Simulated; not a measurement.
AlB2-type AlB₂: properties by level of theory

Reference values: lattice constant a 3.006 Å (measured, 300 K, no zero-point or thermal correction, Al-deficient sample, Al0.89B2; as tabulated in Loa et al. (2002), arXiv:cond-mat/0206051); lattice parameter c 3.255 Å (measured, 300 K, no zero-point or thermal correction, Al-deficient sample, Al0.89B2; as tabulated in Loa et al. (2002), arXiv:cond-mat/0206051).

```
level (code)                   equilibrium lattice constant a (Å)  c axis length (Å)  cohesive energy (eV/atom)
-----------------------------  ----------------------------------  -----------------  -------------------------
PBEsol                                             2.997              3.266                       5.79
RPBE                                               3.024              3.316                       4.98
PBE-D4                                             2.981              3.239                       5.69
r²SCAN                                             2.993              3.270                       5.37
B3LYP (VWN-RPA form)                               2.999              3.307                       4.59
PBE0                                               2.992              3.269                       5.33
```

Differences from the reference values (errors of the level alone only where the reference is corrected to a static lattice):

| level | lattice constant a (%) | lattice parameter c (%) |
|---|---|---|
| PBEsol | -0.30 | +0.34 |
| RPBE | +0.60 | +1.87 |
| PBE-D4 | -0.83 | -0.49 |
| r²SCAN | -0.43 | +0.46 |
| B3LYP (VWN-RPA form) | -0.23 | +1.60 |
| PBE0 | -0.47 | +0.43 |

Nearest: lattice constant a, not ranked (reference at room or unstated temperature); lattice parameter c, not ranked (reference at room or unstated temperature).

The program's density-functional and Hartree–Fock values are scalar-relativistic unless marked +SOC, with PAW data made under PBE.

Differences are worked out from the printed values.

Free atoms are spin-polarised, in the lowest state found; at levels without +SOC their spin–orbit coupling is left out.

Static lattice: no zero-point or thermal effects.

The program is an electronic-structure code.
